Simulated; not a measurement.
Start of a relaxation of (GaP)6/(CdO)4 wurtzite (10-10) superlattice on GaP (GaP and CdO held in this type, which need not be the stable form):

```yaml
crystal:
  lattice:
    - [3.88195, 0.00000, 0.00000]
    - [0.00000, 6.39576, 0.00000]
    - [0.00000, 0.00000, 32.24784]
  atoms:
    - { symbol: Ga, position: [0.00000, 0.00000, 0.00000] }
    - { symbol: P, position: [0.00000, 0.37600, 0.00000] }
    - { symbol: Ga, position: [0.50000, 0.50000, 0.03474] }
    - { symbol: P, position: [0.50000, 0.87600, 0.03474] }
    - { symbol: Ga, position: [0.50000, 0.00000, 0.10423] }
    - { symbol: P, position: [0.50000, 0.37600, 0.10423] }
    - { symbol: Ga, position: [0.00000, 0.50000, 0.13897] }
    - { symbol: P, position: [0.00000, 0.87600, 0.13897] }
    - { symbol: Ga, position: [0.00000, 0.00000, 0.20846] }
    - { symbol: P, position: [0.00000, 0.37600, 0.20846] }
    - { symbol: Ga, position: [0.50000, 0.50000, 0.24320] }
    - { symbol: P, position: [0.50000, 0.87600, 0.24320] }
    - { symbol: Ga, position: [0.50000, 0.00000, 0.31269] }
    - { symbol: P, position: [0.50000, 0.37600, 0.31269] }
    - { symbol: Ga, position: [0.00000, 0.50000, 0.34744] }
    - { symbol: P, position: [0.00000, 0.87600, 0.34744] }
    - { symbol: Ga, position: [0.00000, 0.00000, 0.41692] }
    - { symbol: P, position: [0.00000, 0.37600, 0.41692] }
    - { symbol: Ga, position: [0.50000, 0.50000, 0.45167] }
    - { symbol: P, position: [0.50000, 0.87600, 0.45167] }
    - { symbol: Ga, position: [0.50000, 0.00000, 0.52115] }
    - { symbol: P, position: [0.50000, 0.37600, 0.52115] }
    - { symbol: Ga, position: [0.00000, 0.50000, 0.55590] }
    - { symbol: P, position: [0.00000, 0.87600, 0.55590] }
    - { symbol: Cd, position: [0.00000, 0.00000, 0.62186] }
    - { symbol: O, position: [0.00000, 0.37600, 0.62186] }
    - { symbol: Cd, position: [0.50000, 0.50000, 0.65308] }
    - { symbol: O, position: [0.50000, 0.87600, 0.65308] }
    - { symbol: Cd, position: [0.50000, 0.00000, 0.71551] }
    - { symbol: O, position: [0.50000, 0.37600, 0.71551] }
    - { symbol: Cd, position: [0.00000, 0.50000, 0.74673] }
    - { symbol: O, position: [0.00000, 0.87600, 0.74673] }
    - { symbol: Cd, position: [0.00000, 0.00000, 0.80917] }
    - { symbol: O, position: [0.00000, 0.37600, 0.80917] }
    - { symbol: Cd, position: [0.50000, 0.50000, 0.84038] }
    - { symbol: O, position: [0.50000, 0.87600, 0.84038] }
    - { symbol: Cd, position: [0.50000, 0.00000, 0.90282] }
    - { symbol: O, position: [0.50000, 0.37600, 0.90282] }
    - { symbol: Cd, position: [0.00000, 0.50000, 0.93404] }
    - { symbol: O, position: [0.00000, 0.87600, 0.93404] }
```

Level of theory: PBE (plane waves to 420 eV, PAW). Scalar-relativistic, without spin–orbit coupling. Its k-point mesh 8×5×1, Fermi–Dirac width 0.01 eV.

Held fixed: cell quantities a, b, angles; free forces relaxed under 0.02 eV/Å.

Question: What does it relax into, and how much energy is released?

Answer: The energy falls by 1.722 eV, and the end has space group Pmc2_1, which the start had and the run cannot lower.

```yaml
crystal:
  lattice:
    - [3.88195, 0.00000, 0.00000]
    - [0.00000, 6.39576, 0.00000]
    - [0.00000, 0.00000, 31.60807]
  atoms:
    - { symbol: Ga, position: [0.00000, 0.97315, 0.99248] }
    - { symbol: P, position: [0.00000, 0.34412, 0.99738] }
    - { symbol: Ga, position: [0.50000, 0.46657, 0.03182] }
    - { symbol: P, position: [0.50000, 0.84057, 0.02768] }
    - { symbol: Ga, position: [0.50000, 0.96868, 0.09906] }
    - { symbol: P, position: [0.50000, 0.34189, 0.10252] }
    - { symbol: Ga, position: [0.00000, 0.46852, 0.13729] }
    - { symbol: P, position: [0.00000, 0.84237, 0.13497] }
    - { symbol: Ga, position: [0.00000, 0.96883, 0.20601] }
    - { symbol: P, position: [0.00000, 0.34271, 0.20806] }
    - { symbol: Ga, position: [0.50000, 0.46890, 0.24337] }
    - { symbol: P, position: [0.50000, 0.84282, 0.24164] }
    - { symbol: Ga, position: [0.50000, 0.96890, 0.31253] }
    - { symbol: P, position: [0.50000, 0.34282, 0.31425] }
    - { symbol: Ga, position: [0.00000, 0.46883, 0.34989] }
    - { symbol: P, position: [0.00000, 0.84271, 0.34784] }
    - { symbol: Ga, position: [0.00000, 0.96852, 0.41861] }
    - { symbol: P, position: [0.00000, 0.34237, 0.42093] }
    - { symbol: Ga, position: [0.50000, 0.46868, 0.45684] }
    - { symbol: P, position: [0.50000, 0.84189, 0.45338] }
    - { symbol: Ga, position: [0.50000, 0.96657, 0.52407] }
    - { symbol: P, position: [0.50000, 0.34057, 0.52822] }
    - { symbol: Ga, position: [0.00000, 0.47315, 0.56342] }
    - { symbol: P, position: [0.00000, 0.84412, 0.55852] }
    - { symbol: Cd, position: [0.00000, 0.03681, 0.62915] }
    - { symbol: O, position: [0.00000, 0.40538, 0.62269] }
    - { symbol: Cd, position: [0.50000, 0.55946, 0.65182] }
    - { symbol: O, position: [0.50000, 0.91347, 0.65731] }
    - { symbol: Cd, position: [0.50000, 0.06217, 0.72138] }
    - { symbol: O, position: [0.50000, 0.42444, 0.71705] }
    - { symbol: Cd, position: [0.00000, 0.56431, 0.74386] }
    - { symbol: O, position: [0.00000, 0.92484, 0.74669] }
    - { symbol: Cd, position: [0.00000, 0.06431, 0.81204] }
    - { symbol: O, position: [0.00000, 0.42484, 0.80921] }
    - { symbol: Cd, position: [0.50000, 0.56217, 0.83451] }
    - { symbol: O, position: [0.50000, 0.92444, 0.83885] }
    - { symbol: Cd, position: [0.50000, 0.05946, 0.90408] }
    - { symbol: O, position: [0.50000, 0.41347, 0.89859] }
    - { symbol: Cd, position: [0.00000, 0.53681, 0.92674] }
    - { symbol: O, position: [0.00000, 0.90538, 0.93320] }
```
